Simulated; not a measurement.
# Step by step: formation energy of the neutral V_Si in SiO2 (rutile, P4₂/mnm)

We look at the formation energy of the neutral V_Si in SiO2 (rutile, P4₂/mnm). Reaction: 24 SiO2 (rutile) → cell A + Si (diamond).

A: a supercell of 72 sites of SiO2 (rutile, P4₂/mnm) with one empty Si site amid 6 O; partly filled levels (a metallic host or states in the gap) with PBE; spin state with PBE: parallel moments, net moment 2.8 μB a cell.

Setting: static, neutral cells (PAW) whose structures rest at the PBE level. The program runs with its PAW set soft_1. Other levels take these structures. The lattices are those relaxed with PBE, so at other levels the solids can be strained, which adds to the spread. Larger cells are relaxed from a start prepared with the learned potential CHGNet, on a coarser mesh till forces fall under 0.03 eV/Å, which some starts already meet. A dispersion term (D3(BJ), or D4 for r2SCAN) was computed beside these levels and is taken off wherever the name lacks it. Space groups of crystals are read within 0.01 Å. Spin states are those reached from the starting moments, not proven ground states. Mesh and cell size may move defect energies by 0.1 eV or more. The value holds for the reservoirs listed; other chemical potentials shift it. The state moves with the level: A has a net moment of 2.4 μB with LDA and 2.8 μB with PBE.

Total energies of the cells in eV, at zero smearing width. They compare only within one column; the weights balance every element.

```tsv
cell	atoms	weight	PBE	LDA
A: SiO2:V_Si	71	+1	-41914.94143	-40720.49204
Si (diamond)	2	+1/2	-1271.62301	-1217.28378
SiO2 (rutile)	72	−1	-42564.52999	-41344.17745
```

PBE: (-41914.94143) + 1/2 × (-1271.62301) − (-42564.52999) = 13.777 eV.

LDA: (-40720.49204) + 1/2 × (-1217.28378) − (-41344.17745) = 15.044 eV.
